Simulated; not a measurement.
Three (110) junctions of the zinc blende or diamond type, all on the lattice of GaAs.

Plane-wave PAW runs of the program at 420 eV without spin–orbit coupling: superlattices relaxed at PBE give the line-up of the potential, and HSE06 the edges of the strained bulks, on coarser meshes and at the points of PBE's edges. Conduction edges are the lowest valleys, and lattices are PBE's, which mostly lie over measured ones. Materials are held in the type named, stable or not, and perovskites are cubic and untilted by symmetry.

| junction | valence offset (eV) | conduction offset (eV) |
|---|---|---|
| GaP less GaAs | -0.20 | +0.36 |
| InP less GaP | +0.11 | -0.23 |

Question: What does the direct junction give for InP less GaAs, and how well does transitivity hold?

Answer: Valence -0.10 eV and conduction +0.13 eV. The two steps sum to -0.09 eV for the valence edge, so the direct junction departs by -0.01 eV, inside the rough 0.04 eV that the line-ups can be off.
